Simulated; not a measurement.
PtS, response to strain

The reference is PtS (space group P4_2/mmc, No. 131; a = 3.475 Å, c = 6.067 Å). Axes: x, y, z lie along a, b, c of the conventional cell.

Strains are applied to the cell and any free atomic positions relax.

Computed with Kohn–Sham DFT with the PBEsol functional, run with PAW and 420 eV plane waves, without spin-orbit coupling.

Notes on the quantities. energy relative to the base: free energy F.

```json
[
 {"uniaxial strain ε_zz (%)": "-3", "energy relative to the base (meV/atom)": "17.7"},
 {"uniaxial strain ε_zz (%)": "-2.4", "energy relative to the base (meV/atom)": "?"},
 {"uniaxial strain ε_zz (%)": "-1.8", "energy relative to the base (meV/atom)": "6.2"},
 {"uniaxial strain ε_zz (%)": "-1.2", "energy relative to the base (meV/atom)": "2.7"},
 {"uniaxial strain ε_zz (%)": "-0.6", "energy relative to the base (meV/atom)": "0.7"},
 {"uniaxial strain ε_zz (%)": "0", "energy relative to the base (meV/atom)": "0.0"}
]
```

Question: Fit ΔE = Aε² + Bε³ (ε in %) to the rows shown and predict the withheld row.

Answer: Least squares on the printed values gives A = 1.83 and B = -0.045 meV/atom (largest residual 0.0 meV/atom); this predicts 11.2 meV/atom, and the run gives 11.2 meV/atom, in agreement.

Stability against distortions was not tested.
